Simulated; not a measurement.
A structure of MgS 2H with hex-I1-pair stacking, 10 layers (in a parent form that need not be the stable one) off equilibrium:

```xyz
20
Lattice="4.0540 0.0000 0.0000 -2.0270 3.5109 0.0000 0.0000 0.0000 32.4639" Properties=species:S:1:pos:R:3 pbc="T T T"
Mg     0.0000     0.0000     0.0000
S      0.0000     0.0000     2.4348
Mg     0.0000     2.3406     3.2464
S      0.0000     2.3406     5.6812
Mg     0.0000     0.0000     6.4928
S      0.0000     0.0000     8.9276
Mg     0.0000     2.3406     9.7392
S      0.0000     2.3406    12.1740
Mg     0.0000     0.0000    12.9856
S      0.0000     0.0000    15.4204
Mg     0.0000     4.6812    16.2320
S      0.0000     4.6812    18.6668
Mg     0.0000     0.0000    19.4784
S      0.0000     0.0000    21.9132
Mg     0.0000     4.6812    22.7248
S      0.0000     4.6812    25.1595
Mg     0.0000     0.0000    25.9712
S      0.0000     0.0000    28.4060
Mg     0.0000     4.6812    29.2175
S      0.0000     4.6812    31.6523
```

Computed with PBE (plane waves to 420 eV, PAW). Spin–orbit coupling is left out. Its k-point mesh 9×9×2, Fermi–Dirac width 0.01 eV.

### Question
What forces act on the atoms (eV/Å, in the order given), and what is the pressure?

### Answer
```
atom     Fx     Fy      Fz
----  -----  -----  ------
Mg1   0.000  0.000  -0.231
S2    0.000  0.000   0.173
Mg3   0.000  0.000  -0.132
S4    0.000  0.000   0.190
Mg5   0.000  0.000  -0.190
S6    0.000  0.000   0.189
Mg7   0.000  0.000  -0.189
S8    0.000  0.000   0.190
Mg9   0.000  0.000  -0.231
S10   0.000  0.000   0.173
Mg11  0.000  0.000  -0.132
S12   0.000  0.000   0.190
Mg13  0.000  0.000  -0.190
S14   0.000  0.000   0.189
Mg15  0.000  0.000  -0.189
S16   0.000  0.000   0.189
Mg17  0.000  0.000  -0.189
S18   0.000  0.000   0.189
Mg19  0.000  0.000  -0.189
S20   0.000  0.000   0.190
```

Pressure: 0.06 GPa.
